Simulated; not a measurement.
KBr in the rock salt structure; conventional cell a = 6.5496 Å, b = 6.5496 Å, c = 6.5496 Å, α = 90.00°, β = 90.00°, γ = 90.00°.

Unless called populations, κ holds the coherence term between modes besides the Boltzmann populations.

**Question.** Estimate the lattice thermal conductivity at 300 K from a three-phonon Boltzmann calculation with natural isotopes, PBEsol functional, plane-wave PAW (third-order constants from a 54-atom supercell out to 6.9 Å, harmonic mesh 6×6×6, k mesh 6×6×6, scattering mesh 13×13×13).

**Answer.** κ = 3.0 W/(m K). Four-phonon, boundary and defect scattering are left out; adding them would lower the computed value.

Computed at 300 K against measurement: lattice thermal conductivity 3.03 computed, 3.40 measured W/(m K) (-11 %; Cormac Toher, Corey Oses, Jose J. Plata et al., Physical Review Materials (2017), arXiv:1611.05714).  

The PAW data sets were generated under PBE and serve the other functionals too.
